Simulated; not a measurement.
**The (310) surface of fcc La in its 1x1 cell, outermost plane spacing 0.84 Å in the ideal cut**

Method: r2SCAN, at the PBE geometry (plane waves to 500 eV, PAW).

Slab: 13 atoms, 10.0 Å thick at the start (thin: gaps and levels are the slab's own); k 7x5x1, smearing 0.1 eV, dipole-corrected; single point; on the structure that PBE left under its start's symmetry; no spin, no spin-orbit, no U.

| Item | Value |
|---|---|
| surface energy (mean of both faces) | 0.85 J/m^2 |
| work function of the top face | 2.80 eV |
| cost | very roughly 3 core-minutes |
